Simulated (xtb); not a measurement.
xtb 6.7.1, GFN2-xTB: W(O)(OMe)3(NMe2) (C[O][W](=[O])([O]C)([O]C)[N](C)C), 26 atoms. The geometry is a generated start, not checked to be a minimum at this level.

```
Quantity                  Result
-----------------  -------------
run flags                 --grad
method                  GFN2-xTB
--acc                1 (default)
--etemp (K)        300 (default)
basis functions               65
valence electrons             70
```

```xyz
26

W      0.4032    -0.0277     0.0758
O      1.0919    -0.4961     1.5504
O      1.7968    -0.0094    -1.2013
C      2.9889     0.5713    -0.7548
H      3.2844     0.1329     0.2187
H      3.7928     0.3915    -1.4867
H      2.8596     1.6640    -0.6410
O     -0.1536    -1.5982    -0.8192
C      0.6507    -2.6975    -1.1537
H      0.7086    -3.3930    -0.3004
H      0.2209    -3.2315    -2.0157
H      1.6684    -2.3541    -1.4177
O      0.5217     1.8531     0.0200
C      0.2214     2.6247     1.1518
H      0.9303     2.3893     1.9657
H      0.2971     3.6962     0.9090
H     -0.8080     2.4034     1.4918
N     -1.5216     0.1845     0.4776
C     -2.3200     0.4890    -0.7003
C     -2.1413    -0.8704     1.2627
H     -2.4674    -0.4087    -1.3320
H     -3.3189     0.8628    -0.4232
H     -1.8116     1.2695    -1.2902
H     -3.1500    -0.5842     1.5974
H     -2.2316    -1.8019     0.6732
H     -1.5129    -1.0595     2.1421
```

Charge 0 and multiplicity 1 are set for this test and not shown to be the ground state.

One run each on 1 thread. Values of broydamp tried: 0.02, 0.05, 0.1, 0.2, 0.4 (default), 0.6, 0.8, 1.

Problem. Which value of broydamp needs the fewest SCC iterations, and what happens away from it?

Solution. Fewest SCC iterations, within one of each other: 0.1 with 22, 0.4 (default) with 21, 0.6 with 21. The count rises to 33 at 0.02. All converge to one solution.

```csv
broydamp,SCC iterations,end
0.02,33,same solution
0.05,26,same solution
0.1,22,same solution
0.2,23,same solution
0.4 (default),21,same solution
0.6,21,same solution
0.8,24,same solution
1,26,same solution
```
